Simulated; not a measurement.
## KBr, response to strain

Start from KBr in the rock salt structure (space group Fm-3m, No. 225; a = 6.7055 Å). Axes: x, y, z lie along the cube axes.

Strains are applied to the cell and any free atomic positions relax; under biaxial strain the out-of-plane vector relaxes too.

Method: PBE, PAW, 420 eV (no spin-orbit coupling).

Candidates:
(a) biaxial strain +0.42 %, plane normal [111], relaxed out of plane
(b) biaxial strain +1.67 %, plane normal [111], relaxed out of plane
(c) biaxial strain −0.83 %, plane normal [111], relaxed out of plane

**Question.** Order them by out-of-plane strain, lowest first.

**Answer.** (b) biaxial strain +1.67 %, plane normal [111], relaxed out of plane (-1.65 %), (a) biaxial strain +0.42 %, plane normal [111], relaxed out of plane (-0.41 %), (c) biaxial strain −0.83 %, plane normal [111], relaxed out of plane (+0.81 %)

Stability against distortions was not tested.
